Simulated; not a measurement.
Parameter sweep on CuPb2S2Cl2 (I4/mmm, 7 atoms in the cell)

Space group I4/mmm (No. 139); a = b = 4.5000 Å, c = 16.2019 Å, α = β = γ = 90.00°

| atom | site | symmetry | x | y | z |
|---|---|---|---|---|---|
| Cu | 2a | 4/mmm | 0.0000 | 0.0000 | 0.0000 |
| Pb | 4e | 4mm | 0.0000 | 0.0000 | 0.3366 |
| S | 4e | 4mm | 0.0000 | 0.0000 | 0.1686 |
| Cl | 4c | mmm. | 0.0000 | 0.5000 | 0.0000 |
(The calculation used a cell of 7 atoms; values per cell refer to that cell.)

Base run A: PBEsol, default PAW files made with PBE, self-consistent single point.

Its settings: kpoints.mp_grid.grid = 6 6 6; hamiltonian.xc = pbesol; hamiltonian.pseudopotentials = {kind: paw} (the program's default PAW files); scf.occupations.method = cold; scf.occupations.width = 0.02 Ry.

The starting cell comes from a database of computed structures (which also holds hypothetical and non-ambient phases and stackings), without a prior relaxation at this level. Spin polarisation is off; with an odd number of electrons in the cell that forces a metal, and a magnetic state may lie lower. The program's pressure includes its estimate of the finite-basis (Pulay) stress.

ΔF is the free energy per atom less that of run A. 

Run A gave: pressure (GPa) -2.78; largest force (eV/Å) 0.038; iterations 10.

Runs:
- B: scf.mixing.preconditioner: default (the program chose Kerker) → none
- C: scf.mixing.preconditioner: default (the program chose Kerker) → kerker
- D: scf.mixing.preconditioner: default (the program chose Kerker) → kerker_dos
- E: scf.mixing.preconditioner: default (the program chose Kerker) → resta; scf.mixing.eps_inf: default → 10
- F: scf.mixing.preconditioner: default (the program chose Kerker) → ldos
- G: scf.mixing.preconditioner: default (the program chose Kerker) → local_kerker
- H: scf.mixing.preconditioner: default (the program chose Kerker) → kerker; scf.mixing.q_tf: default → 0.2
- I: scf.mixing.preconditioner: default (the program chose Kerker) → kerker; scf.mixing.q_tf: default → 0.5
- J: scf.mixing.preconditioner: default (the program chose Kerker) → kerker; scf.mixing.q_tf: default → 1.5

Q: Which runs reach the base run's state, and which take the fewest iterations (ties are possible)?

A: Runs B, C, D, E, F, G, H, I, J ended on the same solution as A (within 1 meV/atom). F, G, H, I and J tie for the fewest iterations, 9 against 10 for A; a difference this small hardly matters.

```json
[
 {"run": "A", "ΔF (meV/atom)": "0.00", "pressure (GPa)": "-2.78", "largest force (eV/Å)": "0.038", "iterations": "10"},
 {"run": "B", "ΔF (meV/atom)": "0.00", "pressure (GPa)": "-2.78", "largest force (eV/Å)": "0.038", "iterations": "10"},
 {"run": "C", "ΔF (meV/atom)": "0.00", "pressure (GPa)": "-2.78", "largest force (eV/Å)": "0.038", "iterations": "11"},
 {"run": "D", "ΔF (meV/atom)": "0.00", "pressure (GPa)": "-2.78", "largest force (eV/Å)": "0.038", "iterations": "10"},
 {"run": "E", "ΔF (meV/atom)": "0.00", "pressure (GPa)": "-2.78", "largest force (eV/Å)": "0.038", "iterations": "10"},
 {"run": "F", "ΔF (meV/atom)": "0.00", "pressure (GPa)": "-2.78", "largest force (eV/Å)": "0.038", "iterations": "9"},
 {"run": "G", "ΔF (meV/atom)": "0.00", "pressure (GPa)": "-2.78", "largest force (eV/Å)": "0.038", "iterations": "9"},
 {"run": "H", "ΔF (meV/atom)": "0.00", "pressure (GPa)": "-2.78", "largest force (eV/Å)": "0.038", "iterations": "9"},
 {"run": "I", "ΔF (meV/atom)": "0.00", "pressure (GPa)": "-2.78", "largest force (eV/Å)": "0.038", "iterations": "9"},
 {"run": "J", "ΔF (meV/atom)": "0.00", "pressure (GPa)": "-2.78", "largest force (eV/Å)": "0.038", "iterations": "9"}
]
```

Keys are those of the program.
